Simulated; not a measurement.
The starting structures come from a database of crystals and need not be the phases stable at ambient conditions.

 Where the default PAW files enter, the runs use the earlier of the program's two default sets.

The decay constant κ of evanescent states in the gap governs leakage through a thin film.

Input:

```
CELL_PARAMETERS angstrom
      5.85337     0.00000     0.00000
      0.57349     5.82521     0.00000
      2.63994    -2.91260     3.93097
ATOMIC_POSITIONS crystal
  Si 0.25000 0.25000 0.50000
  Si 0.00000 0.00000 0.00000
  S  0.90799 0.34201 0.46701
  S  0.12500 0.62500 0.96701
  S  0.34201 0.90799 0.53299
  S  0.62500 0.12500 0.03299
```

Space group of this cell: I-42d. The cell is taken as given; by LDA its mean pressure is -1.7 GPa.

Transport runs along the normal of the first two printed cell vectors, the (110) plane of the conventional cell.

The gap is the functional's own, uncorrected, and κ follows it; spin-orbit coupling is left out. Mid-gap values are interpolated between the computed energies.

Problem. Predict the band gap and the smallest decay constant κ at mid-gap from LDA run with an electronic-structure code.

Solution. Gap 3.03 eV on a 8×8×8 mesh; κ = 0.290 1/Å, at the zone centre.
